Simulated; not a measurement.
This concerns the formation energy of Nb2SiN (P6₃/mmc) from the elements. Reaction: Si (diamond) + 2 Nb (bcc) + 1/2 N2 (gas) → Nb2SiN (P6₃/mmc). Negative: the products are lower in energy. The value is per atom of the solid.

Nb2SiN (P6₃/mmc), 8 atoms in the cell; this is a structure built by hand that this text hasn't matched to a measured one; spin state with PBE: run without spin, k-point mesh 18×18×4 on the run's own vectors.
```
Nb2NSi
1.0
    3.23096     0.00000     0.00000
   -1.61548     2.79809     0.00000
    0.00000     0.00000    12.21336
Si Nb N
2 4 2
Direct
  0.33333   0.66667   0.75000
  0.66667   0.33333   0.25000
  0.33333   0.66667   0.09407
  0.66667   0.33333   0.59407
  0.66667   0.33333   0.90593
  0.33333   0.66667   0.40593
  0.00000   0.00000   0.00000
  0.00000   0.00000   0.50000
```

Si (diamond, Fd-3m), 2 atoms in the cell, k-point mesh 10×10×10 on the run's own vectors. Conventional cell: a = 5.4700 Å, b = 5.4700 Å, c = 5.4700 Å, α = 90.00°, β = 90.00°, γ = 90.00°.

Nb (bcc, Im-3m), 1 atom in the cell; spin state with PBE: run without spin, k-point mesh 26×26×26 on the run's own vectors. Conventional cell: a = b = c = 3.3115 Å, α = β = γ = 90.00°.

An isolated N2 molecule (singlet) in a box of 11 × 11 × 13 Å.

Plane-wave PAW calculations with the program, its default PAW set, cutoff 500 eV. The structures are at rest with PBE; other levels are single points on them. Neutral cells; Fermi-Dirac smearing of at most 0.10 eV in the solids, energies taken to zero width. The lattices are those relaxed with PBE, so at other levels the solids can be strained. A dispersion term (D3(BJ), or D4 for r2SCAN) was computed beside these levels and is taken off wherever the name lacks it. No zero-point or thermal terms. Cells are local rest points, mostly with their start's symmetry. The d electrons get no Hubbard U.

Problem. Give the value at the level r2SCAN.

Solution. -0.76 eV/atom, for Si (diamond) + 2 Nb (bcc) + 1/2 N2 (gas) → Nb2SiN (P6₃/mmc).
